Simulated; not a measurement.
**How far PBE and r2SCAN part for GaCuSe2, pressure 4.2 GPa**

The parent structure is GaCuSe2 in the chalcopyrite structure (space group I-42d, No. 122; a = 5.6720 Å, c = 11.2632 Å).

(Cell as relaxed with PBE.)

Levels (PAW, earlier PAW set): PBE (420 eV, spin-orbit coupling left out); r2SCAN (500 eV, spin-orbit coupling left out).

Each level relaxes its own structure.

```
base                         PBE       r2SCAN
-------------------  -----------  -----------
volume per atom         22.65 Å³     21.81 Å³
lattice parameter a  10.719 bohr  10.597 bohr
band gap                    zero      0.57 eV
```

One thing is altered: a hydrostatic pressure of 4.2 GPa.

| quantity | PBE | r2SCAN |
|---|---|---|
| c/a ratio | 1.985 | [?] |
| lattice parameter a | 10.507 bohr | [?] |
| electron mass | 0.034 mₑ along c, 0.043 mₑ across (at Γ) | [?] |

Question: Predict the r2SCAN column.

Answer: 
- c/a ratio, r2SCAN: 1.979
- lattice parameter a, r2SCAN: 10.411 bohr
- electron mass, r2SCAN: 0.090 mₑ along c, 0.096 mₑ across (at Γ)

PBE's c/a ratio lies 0.0054 above r2SCAN's; PBE's lattice parameter a lies 0.096 bohr above r2SCAN's (0.9 %). Neither level is exact; r2SCAN is the comparison here, not a measurement.

Load acts through the strain it causes; cell and atoms are relaxed under it. Effective masses come from finite differences of ±0.01 Å⁻¹. Stability against distortions was not tested. The final runs are not spin-polarised. A zero or small gap of GaCuSe2 can be the functional's error rather than a property of the material.
